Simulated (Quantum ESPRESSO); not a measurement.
Worked example: self-consistent single point of Al4C3 (R-3m, 7 atoms in the cell) in Quantum ESPRESSO.

Level of theory: PBEsol, GBRV 1.5 ultrasoft (PBESOL) pseudopotentials (plane waves; Quantum ESPRESSO).

```yaml
crystal:
  lattice:
    - [1.66651, 0.96216, 8.30521]
    - [-1.66651, 0.96216, 8.30521]
    - [0.00000, -1.92433, 8.30521]
  atoms:
    - { symbol: Al, position: [0.86988, 0.86988, 0.86988] }
    - { symbol: Al, position: [0.13012, 0.13012, 0.13012] }
    - { symbol: Al, position: [0.70649, 0.70649, 0.70649] }
    - { symbol: Al, position: [0.29351, 0.29351, 0.29351] }
    - { symbol: C, position: [0.78328, 0.78328, 0.78328] }
    - { symbol: C, position: [0.21672, 0.21672, 0.21672] }
    - { symbol: C, position: [0.00000, 0.00000, 0.00000] }
```

Reference input (self-consistent single point, DFT, PBEsol, plane waves, GBRV 1.5 ultrasoft (PBESOL) pseudopotentials): ecutwfc = 40 Ry; ecutrho = 200 Ry; occupations = fixed; potentials = {Al: al_pbesol_v1.uspp.F.UPF, C: c_pbesol_v1.2.uspp.F.UPF}; K_POINTS = automatic 8 8 8 0 0 0; nbnd = 18; conv_thr = 1e-08 Ry. This run's input differs from it in these lines:

```diff
@@ -18,3 +18,3 @@
 &ELECTRONS
-    conv_thr = 1.0d-8
+    conv_thr = 7.3e-04
 /
```

Output, abridged:

```
     Self-consistent Calculation

     iteration #  1     ecut=    40.00 Ry     beta= 0.70

     total energy              =     -60.38204934 Ry
     estimated scf accuracy    <       1.79752103 Ry

     iteration #  2     ecut=    40.00 Ry     beta= 0.70

     total energy              =     -60.27994528 Ry
     estimated scf accuracy    <       3.00733404 Ry

     iteration #  3     ecut=    40.00 Ry     beta= 0.70

     total energy              =     -61.01420271 Ry
     estimated scf accuracy    <       1.13319527 Ry

     iteration #  4     ecut=    40.00 Ry     beta= 0.70

     total energy              =     -61.12198024 Ry
     estimated scf accuracy    <       0.06621418 Ry

     iteration #  5     ecut=    40.00 Ry     beta= 0.70

     total energy              =     -61.12706897 Ry
     estimated scf accuracy    <       0.00788725 Ry

     iteration #  6     ecut=    40.00 Ry     beta= 0.70
     End of self-consistent calculation

     highest occupied, lowest unoccupied level (ev):     8.1831    9.3460

!    total energy              =     -61.12878469 Ry
     estimated scf accuracy    <       0.00067193 Ry

     convergence has been achieved in   6 iterations

     Forces acting on atoms (cartesian axes, Ry/au):

     atom    1 type  1   force =     0.00000000    0.00000000    0.00183370
     atom    2 type  1   force =    -0.00000000    0.00000000   -0.00183370
     atom    3 type  1   force =     0.00000000    0.00000000   -0.00006507
     atom    4 type  1   force =     0.00000000    0.00000000    0.00006507
     atom    5 type  2   force =    -0.00000000   -0.00000000    0.00418202
     atom    6 type  2   force =     0.00000000    0.00000000   -0.00418202
   [... lines left out ...]
     Total force =     0.006458     Total SCF correction =     0.023320
   [... lines left out ...]
     SCF correction compared to forces is large: reduce conv_thr to get better values

          total   stress  (Ry/bohr**3)                   (kbar)     P=        8.85
   0.00002919   0.00000000   0.00000000            4.29        0.00        0.00
  -0.00000000   0.00002919   0.00000000           -0.00        4.29        0.00
  -0.00000000   0.00000000   0.00012206           -0.00        0.00       17.96

   JOB DONE.
```

The run converged in 6 iterations. Against the reference run the free energy stays essentially unchanged (within 1 meV/atom), the pressure stays near 0.88 GPa while the zz stress (positive for compression) goes from 1.30 to 1.80 GPa, the largest force goes from 0.073 to 0.108 eV/Å and the gap on the mesh goes from 1.248 to 1.163 eV. The full log also holds: “SCF correction compared to forces is large: reduce conv_thr to get better values”.

The starting cell comes from a database of computed structures (which also holds hypothetical and non-ambient phases and stackings), without a prior relaxation at this level.

Cost on one core of a shared machine: roughly 2 min.
